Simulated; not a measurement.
Take Mg2Sn (space group Fm-3m, No. 225; a = 6.7460 Å) as the base.

The other end (x = 1) is Be2Sn (space group Fm-3m, No. 225; a hypothetical phase, not in the database extracts checked): 15.93 Å³/atom, gap zero; this end may not be an ambient phase.

Method: PBEsol, spin-orbit coupling left out.

Base values:

Shortest interatomic distance: 2.921 Å

It is then changed as follows: a fraction x = 0.75 of the Mg sites is given to Be, ordered in a cell of 6 atoms (starting symmetry P-4m2) and fully relaxed.

Tabulated Pauling electronegativity and covalent radius: Mg 1.31, 1.41 Å; Be 1.57, 0.96 Å.

Starting cell:

```
MgBe3Sn2
1.0
    0.00000    -3.01899    -3.01899
    0.00000    -3.01899     3.01899
   -6.03798     0.00000     0.00000
Sn Mg Be
2 1 3
Direct
  0.00000   0.00000   0.00000
  0.50000   0.50000   0.50000
  0.50000   0.00000   0.75000
  0.00000   0.50000   0.25000
  0.50000   0.00000   0.25000
  0.00000   0.50000   0.75000
```

**Question.** What happens to the mixing energy and shortest interatomic distance?

**Answer.** The mixing energy comes out as +0.08 eV/atom (to 0.01 eV only: unlike meshes or grids) (against an end that may be hypothetical); the shortest interatomic distance shrinks by 0.404 Å to 2.517 Å.

These are small ordered cells, not random alloys; other orderings at the same x differ. Stability against distortions was not tested.
